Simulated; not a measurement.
## Generalised stacking-fault line: AlN (wurtzite), prismatic {10-10} plane, cut in the gap of 1.81 Å between AlN and AlN layers, slip along 1/3<11-20>

All values below come from PBE (plane waves to 420 eV, PAW).

One fault in a tilted periodic cell of 12 layers (16.265 Å high, held); atoms relax along the normal alone, which with the held height raises the peaks somewhat. Slip vector 3.130 Å long. k-points: Γ-centred 8×5×2 mesh; occupations: Fermi-Dirac, 0.050 eV; spin polarisation not allowed. Scalar-relativistic, no spin-orbit coupling.

(fraction of slip, γ (mJ/m²)): (0.000, 0); (0.083, 146); (0.167, 563); (0.250, 1177); (0.333, 1845); (0.417, 2364); (0.500, 2558); (0.583, 2364); (0.667, 1845); (0.750, 1177); (0.833, 563); (0.917, 146)

```
Quantity                                                                                            Result
--------------------------------------------------------------------------  ------------------------------
highest fault energy on the line                                            2560 mJ/m² at 0.50 of the slip
inner minima (faults that can rest on this line)                               none on the points computed
steepest rise (ideal shear stress of rigid slip, from neighbouring points)                          26 GPa
pressure of the held cell at the peak                                                            -1.27 GPa
```
